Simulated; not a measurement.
We look at the energy of the reaction as written. Reaction: cell B → cell A. A negative value means that the right-hand side lies lower.

Cell A: a sheet of composition Ga4 laid out as a (010) plane of Ga (Cmce), 4 atoms, square cell of 4.58 Å (21.0 Å²), symmetry Pbcm, 1.4 Å thick under 16 Å of vacuum, in-plane vectors held at the crystal's; planes from bottom to top: Ga2 × 2; all atoms within 0.5 Å of the crystal's sites, so no reconstruction; a model cell; spin state with PBE: run without spin, k-point mesh 10×10×1.
```xyz
4
Lattice="4.5822 0.0000 0.0000 0.0000 4.5824 0.0000 0.0000 0.0000 17.4902" Properties=species:S:1:pos:R:3 pbc="T T T"
Ga     0.0000     0.4509     8.0406
Ga     0.0000     2.7421     9.4496
Ga     2.2911     1.8403     8.0406
Ga     2.2911     4.1315     9.4496
```

Cell B: a sheet of composition Ga4 started as a full (100) plane of Ga (Cmce), whose atoms each moved by about 0.39 Å within the plane on relaxing, 4 atoms, rectangular cell of 7.74 × 4.58 Å (35.5 Å²), symmetry Pbam, 0.0 Å thick under 16 Å of vacuum, in-plane vectors held at the crystal's; planes from bottom to top: Ga4, all atoms in one plane; spin state with PBE: run without spin, k-point mesh 6×10×1.
```xyz
4
Lattice="7.7407 0.0000 0.0000 0.0000 4.5824 0.0000 0.0000 0.0000 16.0000" Properties=species:S:1:pos:R:3 pbc="T T T"
Ga     1.3077    -0.0028     8.0000
Ga     2.5626     2.2884     8.0000
Ga     5.1781     2.2941     8.0000
Ga     6.4329     4.5853     8.0000
```

All numbers come from an electronic-structure code, plane waves with PAW, the program's default PAW set, cutoff 420 eV, 500 eV for r2SCAN. The structures are at rest with PBE, within the held lattices; other levels are single points on them. Neutral cells; Fermi-Dirac smearing of at most 0.10 eV in the solids, energies taken to zero width. The lattices are those relaxed with PBE or held as stated, so at other levels the solids can be strained, which adds to the spread. A dispersion term (D3(BJ), or D4 for r2SCAN) was computed beside these levels and is taken off wherever the name lacks it. Nuclei at rest; no vibrational terms. Cell A has symmetry Pbcm and got no random move, so less symmetric positions, which may lie lower, weren't tried. Cell B has symmetry Pbam and got no random move, so less symmetric positions, which may lie lower, weren't tried.

Give the value at the level PBE.

-1.19 eV, for cell B → cell A.

How does the value move with the functional?


```csv
Method,value (eV),less PBE
r2SCAN,-1.40,-0.21
```

The levels span 0.21 eV, from r2SCAN (-1.40) to PBE (-1.19).
